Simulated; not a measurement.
**LaFeAsO, response to strain**

Consider LaFeAsO (space group P4/nmm, No. 129; a = 3.9664 Å, c = 8.4764 Å; non-magnetic). Axes: x, y, z lie along a, b, c of the conventional cell.

Strains are applied to the cell and any free atomic positions relax.

Computed with an electronic-structure code, PBEsol, PAW, cutoff 420 eV, without spin-orbit coupling.

Candidates:
(a) tensor shear ε_xy = −3.38 %
(b) isotropic strain −2.64 %
(c) uniaxial strain ε_xx = +0.61 %
(d) strain tensor (xx, yy, zz, yz, xz, xy) = (+1.21, +0.94, +0.56, −0.42, +0.45, +1.19) %

Notes on the quantities. energy relative to the base: free energy F.

Problem. Order them by energy relative to the base, lowest first.

Solution. (c) uniaxial strain ε_xx = +0.61 % (+0.4 meV/atom), (d) strain tensor (xx, yy, zz, yz, xz, xy) = (+1.21, +0.94, +0.56, −0.42, +0.45, +1.19) % (+6.7 meV/atom), (a) tensor shear ε_xy = −3.38 % (+18 meV/atom), (b) isotropic strain −2.64 % (+38 meV/atom)…

Without a gap, meshes like the base's 10×10×5 leave anisotropic stresses uncertain by several tenths of a GPa, and small strain energies with them. Stability against distortions was not tested. Starting moments died away, wholly or in part, for the base; another magnetic solution may exist. No Hubbard U is applied and the magnetic state is the run's own (LaFeAsO not spin-polarised; LaFeAsO non-magnetic); other magnetic orders, which need larger cells, were not tried and can change the gap. The base started in P2_1/c and relaxed to P4/nmm at this level. All final runs are without spin polarisation.
